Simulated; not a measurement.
The reference is BeSe in the zinc blende structure (space group F-43m, No. 216; a = 5.178 Å). Axes: x, y, z lie along the cube axes.

The values are results of PBE, PAW, 420 eV (without spin-orbit coupling), not measurements.

For the base:

The valley order comes out as X along ⟨100⟩ 2.67 eV; Γ 4.22 eV. The volume per atom is 17.35 Å³ and the valence-band top at Γ is 0.00, 0.00, 0.00 eV.

It is then changed as follows: tensile biaxial strain of 1.25 % in the plane normal to [111], as in epitaxy on a mismatched substrate; the out-of-plane cell vector and the atoms relax.

Question: What does the calculation give for the valley order after the change?

Answer: The valley order (the lowest conduction-band minima on the path, energy above the VBM, named in the base's zone) goes from X along ⟨100⟩ 2.67 eV; Γ 4.22 eV to X along [001] 2.64 eV; Γ 3.98 eV; L along [111] 4.00 eV.

Question: What happens to the in-plane stress?

Answer: The mean in-plane stress (compression positive) is -2.2 GPa.

Question: What does the calculation give for the volume per atom after the change?

Answer: The volume per atom goes up by 0.35 Å³ to 17.70 Å³.

Question: How does this affect the valence-band top at Γ?

Answer: The valence-band top at Γ (three highest levels, from the VBM) goes from 0.00, 0.00, 0.00 eV to 0.00, -0.11, -0.11 eV.

Question: Estimate the effect on the energy relative to the base.

Answer: The energy goes up by 3.0 meV/atom.

The levels and masses belong to the bands next to the band gap. Whether these cells are dynamically stable was not tested.
